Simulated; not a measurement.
Take Ge in the diamond structure (space group Fd-3m, No. 227; a = 5.676 Å) as the base. Axes: x, y, z lie along the cube axes.

One thing is altered: uniaxial stress, 2 GPa compression along z, with the cell and atoms free to relax against it.

Levels (PAW): PBEsol (420 eV, scalar-relativistic without spin-orbit coupling); PBEsol+SOC (420 eV, noncollinear with spin-orbit coupling).

The geometry is relaxed with PBEsol.

```
Quantity           Value
---------------  -------
PBEsol band gap  0.05 eV
PBEsol pressure  0.7 GPa
```

### Question
Predict the band gap and pressure from PBEsol+SOC.

### Answer
The band gap shrinks from 0.05 eV to nearly zero (about 0.007 eV); the pressure stays 0.7 GPa.

Single points use the geometry relaxed with PBEsol. Differences between runs with and without spin-orbit coupling are approximate. Load acts through the strain it causes; cell and atoms are relaxed under it. Beyond what the load breaks, stability against distortions was not tested. A zero or small gap of Ge can be the functional's error rather than a property of the material.
